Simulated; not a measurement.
**Several settings converged on CsI (Pm-3m, 2 atoms in the cell)**

```
CELL_PARAMETERS angstrom
      4.55629     0.00000     0.00000
      0.00000     4.55629     0.00000
      0.00000     0.00000     4.55629
ATOMIC_POSITIONS crystal
  Cs 0.00000 0.00000 0.00000
  I  0.50000 0.50000 0.50000
```

Base method: PBEsol, default PAW files made with PBE (plane waves).

Base settings: basis.ecutwfc = 420 eV; kpoints.mp_grid.grid = 6 6 6; hamiltonian.xc = pbesol; hamiltonian.pseudopotentials = {kind: paw} (the program's default PAW files); scf.occupations.method = fermi_dirac; scf.occupations.width = 0.01 eV.

The count of work is k-points × plane waves × bands × iterations; it is no time. 

**The force threshold of a relaxation**

On CsI (P4mm, 2 atoms in the cell): one atom moved by 0.15 angstrom.

In this ladder: relax = atoms.

The mesh stays at the base's, so the ladder's end is converged at best in this setting alone.

Only quantities that move along the ladder and can be compared are tabulated.

| relax.f_tol | free energy less the last step's (meV/atom) | largest force left (eV/Å) | relaxation steps |
|---|---|---|---|
| 0.2 eV/Å | 3.73 | 0.0998 | 2 |
| 0.1 eV/Å | 3.73 | 0.0998 | 2 |
| 0.05 eV/Å | 0.01 | 0.0048 | 3 |
| 0.03 eV/Å | 0.01 | 0.0048 | 3 |
| 0.02 eV/Å | 0.01 | 0.0049 | 3 |
| 0.01 eV/Å | 0.01 | 0.0049 | 4 |
| 0.005 eV/Å | 0.00 | 0.0003 | 4 |
| 0.002 eV/Å | 0.00 | 0.0002 | 4 |
| 0.001 eV/Å | 0.00 | 0.0002 | 4 |

Coarsest relax.f_tol that holds the largest force left within 0.02 eV/Å of the last step, with all finer ones: 0.05 eV/Å; the step before is off by 0.100 eV/Å.

Coarsest relax.f_tol that holds the free energy within 0.05 meV/atom of the last step, with all finer ones: 0.05 eV/Å; the step before is off by 3.7 meV/atom.

Two neighbours can agree and both be off: 0.2 eV/Å and 0.1 eV/Å differ by 0.00 meV/atom in the free energy, yet lie about 3.7 meV/atom from the last step. The force at the start, 0.0998 eV/Å, is already below both thresholds, so both runs end at the starting structure, whatever steps they count.

**The size of the supercell around a displaced atom**

On CsI (Pm-3m, 4 atoms in the cell), and larger cells.

Steps: 2 x 1 x 1 supercell, one I atom moved by 0.02 angstrom along z; 2 x 2 x 1 supercell, one I atom moved by 0.02 angstrom along z; then 2 x 2 x 2, 3 x 2 x 2 and 3 x 3 x 2 supercells with the same displacement, with the mesh thinned in proportion. The cell is doubled along z, the direction of the displacement, only from 16 atoms on, and is never thicker than two cells that way.

Only quantities that move along the ladder and can be compared are tabulated.

```csv
atoms,largest change of a force by the displacement (eV/Å),count of work / last
4,0.0139,0.067
8,0.0136,0.12
16,0.0217,0.23
24,0.0218,0.79
36,0.0218,1.0
```

Smallest size that holds the largest change of a force by the displacement within 0.005 eV/Å of the last step, with all finer ones: 16, at 0.23 of the last step's count of work; the step before is off by 0.0083 eV/Å.

On the base run: the starting cell has typed, rounded lattice constants, without a prior relaxation at this level. Its lattice was rescaled by up to half a per cent.

Left out of this page: 1 run of the series stopped by limits of time or memory.

Keys are those of the program.
